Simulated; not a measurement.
ZrO2, response to strain

The reference is ZrO2 (space group P4_2/nmc, No. 137).

```xyz
6
Lattice="3.6210 0.0000 0.0000 0.0000 3.6210 0.0000 0.0000 0.0000 5.2829" Properties=species:S:1:pos:R:3 pbc="T T T"
Zr     0.0000     0.0000     0.0000
Zr     1.8105     1.8105     2.6415
O      0.0000     1.8105     1.0183
O      0.0000     1.8105     3.6598
O      1.8105     0.0000     1.6231
O      1.8105     0.0000     4.2646
```

Cartesian axes are those of the cell as printed.

Strains are applied to the cell and any free atomic positions relax; under biaxial strain the out-of-plane vector relaxes too; under stress the whole cell relaxes.

Method: PBE (PAW, no SOC).

Notes on the quantities. pressure: mean of the normal stresses, compression positive.

```json
[
 {"change": "base", "pressure": "0.00 GPa", "band gap": "4.04 eV", "volume per atom": "11.54 Å³"},
 {"change": "biaxial strain +1.13 %, plane normal [001], relaxed out of plane", "pressure": "-3.81 GPa", "band gap": "3.82 eV", "volume per atom": "11.76 Å³"},
 {"change": "isotropic strain −1.53 %", "pressure": "8.91 GPa", "band gap": "4.13 eV", "volume per atom": "11.02 Å³"},
 {"change": "uniaxial strain ε_xx = −3.16 %", "pressure": "6.98 GPa", "band gap": "4.10 eV", "volume per atom": "11.18 Å³"},
 {"change": "uniaxial strain ε_zz = −2.19 %", "pressure": "2.92 GPa", "band gap": "3.87 eV", "volume per atom": "11.29 Å³"},
 {"change": "uniaxial stress, 5 GPa compression along x", "pressure": "–", "band gap": "4.03 eV", "volume per atom": "11.47 Å³"},
 {"change": "tensor shear ε_xz = +0.40 %", "pressure": "0.03 GPa", "band gap": "4.04 eV", "volume per atom": "11.54 Å³"}
]
```

Beyond what the load breaks, stability against distortions was not tested. This is not the structure that ZrO2 has at room temperature and ambient pressure.
